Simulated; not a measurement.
Band offset of BeTe/CdS (110) on CdS by the potential line-up, from a (110) superlattice of 7 layers of BeTe and 7 of CdS (both in the zinc blende type), in-plane lattice that of CdS; the cell holds Be7Te7Cd7S7 (CdS held in this type, which need not be the stable form). Offsets are the edge of CdS less that of BeTe.

Methods: PBE (plane waves to 420 eV, PAW); HSE06 (plane waves to 420 eV, PAW). Geometries and values that name no level are of the first. Scalar-relativistic, without spin–orbit coupling; with elements this heavy it can move edges by tenths of an eV. Its k-point mesh 6×4×1, Fermi–Dirac width 0.01 eV. HSE06 ran on meshes of its own (5×4×5); its edges and gaps are taken over the mesh and over extra points off it, mostly where PBE has its edges.

| quantity (eV) | BeTe | CdS |
|---|---|---|
| valence edge over the bulk's mean potential (HSE06) | 0.257 | 0.264 |
| conduction edge over the same (HSE06) | 2.795 | 2.308 |

In the superlattice the mean electrostatic potential energy in CdS lies -1.320 eV against that in BeTe (PBE).

Task: Work out the offsets and the type of alignment.

Result: Valence: 0.264 − (0.257) + (-1.320) = -1.31 eV. Conduction: 2.308 − (2.795) + (-1.320) = -1.81 eV. The junction is type II (staggered).
